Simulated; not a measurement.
Take ZnF2 in the rutile structure (space group P4_2/mnm, No. 136) as the base.

```yaml
crystal:
  lattice:
    - [4.80114, 0.00000, 0.00000]
    - [0.00000, 4.80114, 0.00000]
    - [0.00000, 0.00000, 3.17490]
  atoms:
    - { symbol: Zn, position: [0.00000, 0.00000, 0.00000] }
    - { symbol: Zn, position: [0.50000, 0.50000, 0.50000] }
    - { symbol: F, position: [0.30440, 0.30440, 0.00000] }
    - { symbol: F, position: [0.80440, 0.19560, 0.50000] }
    - { symbol: F, position: [0.19560, 0.80440, 0.50000] }
    - { symbol: F, position: [0.69560, 0.69560, 0.00000] }
```

Cartesian axes are those of the cell as printed.

Level of theory: PBE (PAW; 420 eV plane waves; spin-orbit coupling left out).

Perturbation: the cell is stretched by 1.80 % along z with no lateral relaxation; the atoms relax in the strained cell.

**Question.** Predict the stress tensor and what it implies for the stiffness.

**Answer.** Stress of the strained cell less that of the base (GPa, compression positive):
```
  -1.41    0.00    0.00
   0.00   -1.41    0.00
   0.00    0.00   -3.07
```

Then −Δσ_ii/ε with ε = 0.0180 gives secant stiffness values (nonlinear terms included at this strain): C33 ≈ 171 GPa, C13 ≈ 79 GPa and C23 ≈ 79 GPa.

Whether these cells are dynamically stable was not tested.
